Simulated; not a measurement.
Surface energy of the (221) surface of bcc Li in its 1x1 cell, outermost plane spacing 0.57 Å in the ideal cut, worked from total energies, which count from the potentials' own zero.

Calculation: PBE (plane waves to 420 eV, PAW).

Slab: 19 atoms, 10.3 Å thick at the start (thin: gaps and levels are the slab's own); k 8x5x1, smearing 0.1 eV, dipole-corrected; all atoms relaxed; held to the part of the start's symmetry that mesh and held atoms allow; no spin, no spin-orbit, no U.

| quantity | value |
|---|---|
| slab, Li19 | -3886.6981 eV |
| bulk cell, Li, on the slab's in-plane mesh | -204.68655 eV |
| area of one face | 35.449 Å² |

**Question.** What surface energy follows, as the mean over the slab's two faces?

**Answer.** the slab holds N = 19 bulk cells, so E(slab) − N·E(bulk) = 2.346 eV. Divided by 2A = 70.90 Å² this is 33.1 meV/Å², and with 1 eV/Å² = 16.02 J/m², γ = 0.53 J/m².
